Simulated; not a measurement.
CdTe (F-43m), PBE with spin-orbit coupling, rigid bands run with an electronic-structure code: band gap 0.49 eV, N_c = 3.53e17 cm⁻³ and N_v = 1.75e19 cm⁻³ at 300 K, conductivity masses of 0.0643 mₑ (electrons) and 0.547 mₑ (holes). Take k_BT = 0.02585 eV.

**Question.** What built-in voltage has an abrupt junction with N_A = 1e17 and N_D = 1e17 cm⁻³, all dopants ionised?

**Answer.** V_bi = E_g/e − (k_BT/e) ln(N_c N_v/(N_A N_D)) = 0.49 − 0.02585 × 6.43 = 0.32 V. It follows the computed gap one for one.

**Question.** What thermal injection velocity √(2k_BT/πm) limits a ballistic channel?

**Answer.** 2.12e7 cm/s for electrons and 7.27e6 cm/s for holes, a ratio of √(m_h/m_e) = 2.92, for dilute carriers.

**Question.** Find the intrinsic carrier density and the intrinsic Fermi level.

**Answer.** n_i = √(N_c N_v) exp(−E_g/2k_BT) = 2.49e18 × exp(−9.48) = 1.9e14 cm⁻³. The level lies (k_BT/2) ln(N_v/N_c) = 50 meV from mid-gap (positive towards the conduction band). Each 0.1 eV added to the gap lowers n_i by a factor of 6.9.

Rigid, parabolic bands with the computed gap, which PBE puts far below the measured one: real CdTe has a much higher built-in voltage and an intrinsic density lower by orders of magnitude; masses take one relaxation time for all states. Geometry: cell and atoms relaxed with PBEsol.
